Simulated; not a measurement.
We consider C11b WSi2, described by r²SCAN (PAW).

Settings: plane-wave cutoff 560 eV, 24×24×24 k mesh, Fermi–Dirac smearing 0.05 eV, no spin polarisation, scalar-relativistic PAW data made under PBE.

Energies at three volumes about the minimum:

```
V (Å³/atom)  E − E_lowest (meV/atom)
-----------  -----------------------
13.147                          4.04
13.415                          0.00
13.683                          3.75
```

Q: Fit a parabola by hand: where is the minimum, and what is the bulk modulus?

A: Slopes: (0.00 − 4.04)/(13.415 − 13.147) = -15.075 and (3.75 − 0.00)/(13.683 − 13.415) = 13.993 meV/Å³. Curvature E″ = 2 × (13.993 − (-15.075))/(13.683 − 13.147) = 108.463 meV/Å⁶. From the middle of the first interval, the slope vanishes at V0 = 13.2810 − (-15.075)/108.463 = 13.420 Å³/atom. B = V0 E″ = 13.420 × 108.463 meV/Å³ × 0.1602 GPa per meV/Å³ = 233 GPa. The full Birch–Murnaghan fit to all volumes gives V0 = 13.415 Å³/atom and B0 = 232 GPa.

Shape and atoms are relaxed at each volume.
